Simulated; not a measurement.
# A computed series for SnO: response to strain

Base system: SnO in the litharge type structure (space group P4/nmm, No. 129; layered, stacked along the Cartesian z axis).

```yaml
crystal:
  lattice:
    - [3.83618, 0.00000, 0.00000]
    - [0.00000, 3.83618, 0.00000]
    - [0.00000, 0.00000, 4.75736]
  atoms:
    - { symbol: Sn, position: [0.50000, 0.00000, 0.24343] }
    - { symbol: Sn, position: [0.00000, 0.50000, 0.75657] }
    - { symbol: O, position: [0.00000, 0.00000, 0.00000] }
    - { symbol: O, position: [0.50000, 0.50000, 0.00000] }
```

Cartesian axes are those of the cell as printed.

Strains are applied to the cell and any free atomic positions relax; under biaxial strain the out-of-plane vector relaxes too; under stress the whole cell relaxes.

Level of theory: PBE-D3(BJ), without spin-orbit coupling, earlier PAW set.

| change | shortest interatomic distance | space group | band gap |
|---|---|---|---|
| base | 2.241 Å | P4/nmm (No. 129) | zero |
| biaxial strain −0.73 %, plane normal [001], relaxed out of plane | 2.234 Å | P4/nmm (No. 129) | zero |
| biaxial strain −0.38 %, plane normal [001], relaxed out of plane | 2.237 Å | P4/nmm (No. 129) | zero |
| biaxial strain +1.21 %, plane normal [001], relaxed out of plane | (withheld) | P4/nmm (No. 129) | (withheld) |
| biaxial strain +1.80 %, plane normal [001], relaxed out of plane | 2.258 Å | P4/nmm (No. 129) | 0.27 eV |
| isotropic strain +5.69 % | 2.305 Å | P4/nmm (No. 129) | 1.14 eV |
| uniaxial stress, 2 GPa compression along x | 2.195 Å | Pmmn (No. 59) | zero |
| uniaxial stress, 3 GPa compression along x | 2.184 Å | Pmmn (No. 59) | zero |
| tensor shear ε_yz = +1.38 % | 2.238 Å | P2_1/m (No. 11) | zero |
| uniaxial stress, 5 GPa tension along x | 2.180 Å | Pmmn (No. 59) | 0.30 eV |

**Question.** Complete the table.

**Answer.** 
- biaxial strain +1.21 %, plane normal [001], relaxed out of plane, shortest interatomic distance: 2.252 Å
- biaxial strain +1.21 %, plane normal [001], relaxed out of plane, band gap: 0.18 eV

Beyond what the load breaks, stability against distortions was not tested. All final runs are without spin polarisation. A zero or small gap of SnO can be the functional's error rather than a property of the material.
